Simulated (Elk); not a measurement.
Elk run on Tl (P-3m1, 2 atoms in the cell): self-consistent single point.

Computed with Elk with PBE, all-electron FP-LAPW, Elk's shipped species files, APW+lo basis with extra local orbitals.

```
Tl
1.0
    1.72481    -2.98746     0.00000
    1.72481     2.98746     0.00000
    0.00000     0.00000     5.50344
Tl
2
Cartesian
  1.72481   0.99582   1.42586
  1.72481  -0.99582   4.12758
```

Reference input (self-consistent single point, DFT, PBE, all-electron FP-LAPW, Elk's shipped species files, APW+lo basis with extra local orbitals): xctype = 20; rgkmax = 7.5; stype = 3; swidth = 0.00367493 Ha; ngridk = 4 4 2; tforce = true; gmaxvr = 18 1/bohr; lmaxapw = 10; lmaxo = 8; nxlo = 2; lorbcnd = true; lradstp = 2. This run's input differs from it in these lines:

```diff
@@ -13,3 +13,3 @@
 gmaxvr
-  18.0
+  5.4
```

Output (repeated stretches shortened):

```
│ Self-consistent loop started │
│ Loop number : 1 │
 total energy                :     -40580.5121178
│ Loop number : 2 │
 total energy                :     -40580.7279897
RMS change in Kohn-Sham potential (target) :   0.1450136573     (  0.1000000000E-05)
Absolute change in total energy (target)   :   0.2158719721     (  0.1000000000E-03)
│ Loop number : 3 │
 total energy                :     -40580.8031493
RMS change in Kohn-Sham potential (target) :   0.1352402967     (  0.1000000000E-05)
Absolute change in total energy (target)   :   0.1291275588     (  0.1000000000E-03)
│ Loop number : 4 │
   [... lines left out ...]
Absolute change in total energy (target)   :    27.28566979     (  0.1000000000E-03)
│ Loop number : 198 │
 total energy                :     -40638.4549340
RMS change in Kohn-Sham potential (target) :   0.6231181373E-01 (  0.1000000000E-05)
Absolute change in total energy (target)   :   0.5146498947     (  0.1000000000E-03)
│ Loop number : 199 │
 total energy                :     -40498.2664306
RMS change in Kohn-Sham potential (target) :   0.6307461135     (  0.1000000000E-05)
Absolute change in total energy (target)   :    140.3171659     (  0.1000000000E-03)
│ Loop number : 200 │
Reached self-consistent loops maximum

Energies :
 Fermi                       :      6.25044536379
 total energy                :     -40657.5876008

Density of states at Fermi energy :    1247.584109
 (states/Hartree/unit cell)

Estimated indirect band gap :   0.2710371791E-02
 from k-point      5 to k-point      5
Estimated direct band gap   :   0.2710371791E-02
 at k-point      5

   [... lines left out ...]
   atom    2                 :    79.46837365     (  0.1922085050E-01)
 total in muffin-tins        :    158.9367473
 total calculated charge     :    161.9651974
 total charge                :    162.0000000
 error                       :   0.3480261021E-01

│ Self-consistent loop stopped │

Forces :
 species :    1 (Tl)
  atom :    1
   Hellmann-Feynman          :     0.00000000    0.00000000   -0.53458666
   IBS                       :     0.00000000   -0.00000000   -2.61195171
   total force               :     0.00000000   -0.00000000   -3.14653837
   total magnitude           :     3.14653837
  atom :    2
   Hellmann-Feynman          :     0.00000000    0.00000000    0.53458666
   IBS                       :     0.00000000   -0.00000000    2.61195171
   total force               :     0.00000000    0.00000000    3.14653837
   total magnitude           :     3.14653837
```

The run ended unconverged after 200 iterations. 

The starting cell has typed, rounded lattice constants, without a prior relaxation at this level. Its lattice was rescaled by up to half a per cent. One atom was moved a little off its site on purpose. Spin-orbit coupling is off. Values depend on the basis (sphere radii, cutoffs, local orbitals), which need not be converged.

Cost on one core of a shared machine: roughly 90 s.
